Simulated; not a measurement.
zinc blende AlAs, (001) cell, strained to InAs +1.0% (held in plane at the lattice of InAs strained by +1 %): strain +9.15 and +9.15 % in plane, -9.63 % along the normal after relaxing.

```
CELL_PARAMETERS angstrom
      4.42152     0.00000     0.00000
      0.00000     4.42152     0.00000
      0.00000     0.00000     5.17689
ATOMIC_POSITIONS crystal
  Al 0.00000 0.00000 0.00000
  As 0.50000 0.00000 0.25000
  Al 0.50000 0.50000 0.50000
  As 0.00000 0.50000 0.75000
```

Levels used, each named beside its values: PBE (plane waves to 420 eV, PAW); PBE with spin-orbit coupling (plane waves to 420 eV, PAW); HSE06 (plane waves to 420 eV, PAW); HSE06 with spin-orbit coupling (plane waves to 420 eV, PAW). Geometries and values that name no level are of the first. Values not marked SOC have no spin–orbit coupling; PBE gaps are too small against experiment. Its k-point mesh 7×7×6, Fermi–Dirac width 0.01 eV. HSE06 ran on meshes of its own (5×5×4, 4×4×3); its edges and gaps are taken over the mesh and over extra points off it, mostly where PBE has its edges.

All levels ran on one geometry.

```csv
level,mesh,gap (eV),valence edge over the mean potential (eV),conduction edge (eV)
PBE,7×7×6,0.54,1.14,1.68
HSE06,5×5×4,…,…,…
PBE+SOC,7×7×6,0.52,1.16,1.68
HSE06+SOC,4×4×3,…,…,…
```

Q: Fill in the missing entries.

A: 
- HSE06, gap (eV): 1.19
- HSE06, valence edge over the mean potential (eV): 0.75
- HSE06, conduction edge (eV): 1.94
- HSE06+SOC, gap (eV): 1.25
- HSE06+SOC, valence edge over the mean potential (eV): 0.78
- HSE06+SOC, conduction edge (eV): 2.03
